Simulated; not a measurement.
The parent structure is Rh in the fcc (Cu type) structure (space group Fm-3m, No. 225; a = 3.832 Å; relaxed with 0.1 eV smearing). Axes: x, y, z lie along the cube axes.

Method: PBE (plane waves to 420 eV, PAW, scalar-relativistic without spin-orbit coupling).

A first run, uniaxial strain ε_zz = +2.20 %, gives secant values C11 ≈ 380 GPa and C12 ≈ 160 GPa from its stress. A second run applies isotropic strain −2.08 %.

Question: What does linear elasticity predict for the bulk modulus −ΔP/(ΔV/V₀) in the second run, and what does the run give?

Answer: Linear elasticity: (C11 + 2 C12)/3 = 230 GPa. The run gives 310 GPa; any difference comes from nonlinear terms at these strains and numerical noise.

No phonon test of stability was made. All final runs are without spin polarisation. Rh lies near a magnetic instability that expansion can trigger; it was not tested.

The program is a first-principles code.
